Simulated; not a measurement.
Chalcopyrite LiInTe2, treated with r²SCAN+rVV10 (PAW).

Numerical settings: plane-wave cutoff 560 eV, 8×8×8 k mesh, Fermi–Dirac smearing 0.01 eV, scalar-relativistic PAW data made under PBE.

A third-order Birch–Murnaghan fit to the energies gives V0 = 32.659 Å³/atom, B0 = 27.7 GPa, B′ = 4.7.

| V (Å³/atom) | P (GPa) |
|---|---|
| 31.358 | 1.237 |
| 32.012 | ? |
| 32.665 | -0.003 |
| 33.318 | ? |
| 33.972 | ? |

### Question
Estimate the withheld pressures from this fit; the answers are the runs' own values.

### Answer

- 32.012, P (GPa): 0.581
- 33.318, P (GPa): -0.533
- 33.972, P (GPa): -0.996

The formula P = (3/2) B0 (x^(7/3) − x^(5/3)) [1 + (3/4)(B′ − 4)(x^(2/3) − 1)] with x = V0/V meets the computed pressures within 0.01 GPa when these rounded values are put in.

Shape and atoms are relaxed at each volume.

Note: the bulk modulus comes from volumes at which shape and atoms were relaxed.

Spin–orbit coupling is not included.

Static lattice: no zero-point or thermal effects.
